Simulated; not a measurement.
Consider this model of amorphous Ti23O46 on rock-salt TiN (001). Atoms 1 to 72 are the crystal's; the lateral cell is the crystal's, and c was relaxed. No test for moments was run.

```xyz
141
Lattice="9.0090 0.0000 0.0000 0.0000 9.0090 0.0000 0.0000 0.0000 19.3671" Properties=species:S:1:pos:R:3 pbc="T T T"
N      8.7940     8.9920     0.3195
N      8.7931     2.9892     0.2551
N      8.8414     6.0126     0.3999
N      2.8047     9.0059     0.3769
N      2.7911     3.0207     0.3001
N      2.7985     6.0539     0.3475
N      5.8132     0.0044     0.3908
N      5.8035     2.9856     0.3971
N      5.8042     5.9929     0.2640
N      1.3005     1.5111     2.4092
N      1.3097     4.5149     2.4186
N      1.3074     7.5200     2.4321
N      4.3006     1.5067     2.4347
N      4.3041     4.5213     2.4680
N      4.3122     7.5125     2.4099
N      7.3145     1.4998     2.4470
N      7.3133     4.5110     2.4349
N      7.3081     7.5039     2.4542
N      8.8213     0.0209     4.5937
N      8.8217     3.0224     4.5709
N      8.8181     6.0209     4.6306
N      2.8144     0.0167     4.5806
N      2.8038     3.0203     4.5567
N      2.8223     6.0166     4.6047
N      5.8150     0.0030     4.5989
N      5.8162     3.0241     4.5748
N      5.8185     6.0178     4.5926
N      1.3207     1.5508     6.6553
N      1.3086     4.5352     6.6577
N      1.3274     7.5301     6.7012
N      4.3209     1.5186     6.6075
N      4.3172     4.5167     6.7333
N      4.3351     7.5182     6.6660
N      7.3263     1.5243     6.7109
N      7.3369     4.5365     6.6514
N      7.3134     7.5173     6.6822
Ti     1.3044     1.4385     0.2496
Ti     1.2910     4.6094     0.3110
Ti     1.3352     7.5292     0.1927
Ti     4.3193     1.5082     0.3448
Ti     4.3232     4.5060     0.3197
Ti     4.2771     7.5596     0.2329
Ti     7.2363     1.4723     0.3325
Ti     7.2784     4.4648     0.2958
Ti     7.3656     7.4531     0.3842
Ti     8.8193     8.9987     2.4587
Ti     8.8016     3.0069     2.3953
Ti     8.8351     6.0225     2.4904
Ti     2.7873     9.0051     2.4770
Ti     2.8184     3.0305     2.3918
Ti     2.8010     6.0329     2.4591
Ti     5.8046     0.0104     2.4721
Ti     5.8081     3.0110     2.4842
Ti     5.8008     5.9915     2.3902
Ti     1.3167     1.5284     4.5530
Ti     1.3107     4.5292     4.5384
Ti     1.3156     7.5182     4.6306
Ti     4.3090     1.5180     4.5293
Ti     4.3122     4.5114     4.6566
Ti     4.3204     7.5119     4.5629
Ti     7.3130     1.5156     4.5962
Ti     7.3155     4.5294     4.5588
Ti     7.3206     7.5108     4.5500
Ti     8.7990     8.9870     6.7447
Ti     8.8615     3.1151     6.7064
Ti     8.7844     6.0169     6.7401
Ti     2.8923     0.0737     6.6731
Ti     2.8157     3.0302     6.7042
Ti     2.8218     6.0135     6.7383
Ti     5.7861     8.9741     6.7057
Ti     5.8004     3.0066     6.6733
Ti     5.8535     6.0309     6.7807
Ti     8.6440     1.2062    11.8503
Ti     5.6309     8.9518    10.4565
Ti     7.6330     8.1959    14.0588
Ti     4.2034     2.8230    11.8903
Ti     2.9520     6.2919    11.0181
Ti     5.7717     5.7710    17.5252
Ti     8.8220     6.8366    10.8554
Ti     8.7732     3.1296    17.5621
Ti     2.9388     3.1331    17.6094
Ti     4.4950     7.1734    14.4996
Ti     8.3463     8.6457    17.1794
Ti     3.9244     1.8891    14.6369
Ti     4.2957     4.2730     8.7520
Ti     6.9684     2.5116    14.5913
Ti     1.9917     8.6346    16.0368
Ti     1.5734     6.2420    13.7681
Ti     5.9222     6.0188    10.5618
Ti     8.4074     4.7279    12.9910
Ti     1.4222     1.6369     8.9957
Ti     7.2357     1.7443     8.7428
Ti     1.5636     7.5071     8.7315
Ti     1.2624     2.7336    14.4420
Ti     5.4455     0.3375    16.9638
O      6.8428     8.6378    15.7734
O      2.5006     7.0768    15.2064
O      7.0242     7.5776    10.6275
O      7.5553     5.2578    11.4066
O      2.0545     1.0124    14.6751
O      4.4333     1.2815    11.0019
O      2.8235     2.6634    13.0410
O      7.3254     1.2247    17.6987
O      7.0379     4.2744    14.0468
O      4.3750     4.5452    10.9215
O      8.9910     0.1800     8.6553
O      7.3809     7.2386    17.7496
O      5.2402     6.0812    15.6225
O      7.5364     1.0378    13.5751
O      8.8134     8.4341    12.2385
O      4.3166     4.4948    17.6705
O      4.1893     8.9946    15.3789
O      3.3668     6.4251    12.9733
O      5.2942     2.4859    13.3121
O      2.8059     2.9910     8.7563
O      5.8091     3.0139     8.7347
O      5.9759     7.6692    13.4518
O      2.9844     3.1189    15.6241
O      1.6676     7.6136    10.6686
O      1.1199     5.6162    11.8954
O      1.2635     4.2619    17.6549
O      4.1198     1.5146    17.7035
O      1.2039     4.6310    14.3763
O      5.8572     0.1886     8.6975
O      7.1890     1.3007    10.7237
O      1.2222     7.9263    17.6347
O      8.8198     2.8112     8.6664
O      4.7115     7.6956    17.6827
O      0.0643     2.9060    12.8762
O      1.2587     1.6643    17.6295
O      2.8764     5.9821     8.9422
O      8.6826     2.6464    15.5890
O      5.7757     5.7727     8.7989
O      1.1000     1.5542    10.7739
O      8.6295     6.5121    13.8417
O      2.6134     0.1324     8.6311
O      7.2598     4.4470    17.6067
O      4.5218     7.3854    10.7790
O      8.9944     6.4017     9.0444
O      0.2205     8.5544    15.4597
O      5.6075     2.0872    15.7149
```

All values below come from PBE, scalar-relativistic without spin-orbit coupling (plane waves to 420 eV, PAW).

The film was packed at random, melted and quenched on the CHGNet potential while the crystal's atoms were held, annealed with the faces free, and all was then relaxed with DFT. O and N atoms were pushed apart under 1.9 Å during the dynamics, to hinder bonds among them. The hot cell started wider than the set density and was brought back towards it in steps. It is the lowest in DFT energy of 8 quenches. It is a model cell: composition and starting density were chosen by hand. No dispersion term was used.

Bonds are counted up to N-N 1.70 Å, N-Ti 2.46 Å, N-O 1.64 Å, Ti-Ti 3.12 Å, Ti-O 2.50 Å, O-O 1.58 Å. Two cations that share two anions don't count as bonded, nor two that share one unless they lie closer than Ti-Ti 3.04 Å.

Q: Which bonds join crystal and film, and how many per nm² of interface (two interfaces a cell)?

A: Ti-O: 18 (11.1 per nm²), N-Ti: 7 (4.3 per nm²), Ti-Ti: 1 (0.6 per nm²).

Q: Give the coordination and bond lengths of the film's atoms.

A: 
```yaml
Mean coordination of Ti by anions: 5.57 (1 with 4, 8 with 5, 14 with 6); 1 close contacts or bonds to cations besides
Mean coordination of O: 3.02 (5 with 2, 35 with 3, 6 with 4)
Mean Ti-O bond: 1.998 Å (spread 0.133 Å)
Bond angle at Ti: mean 104.6°, spread 29.4°
Bond angle at O: mean 114.5°, spread 25.5°
```
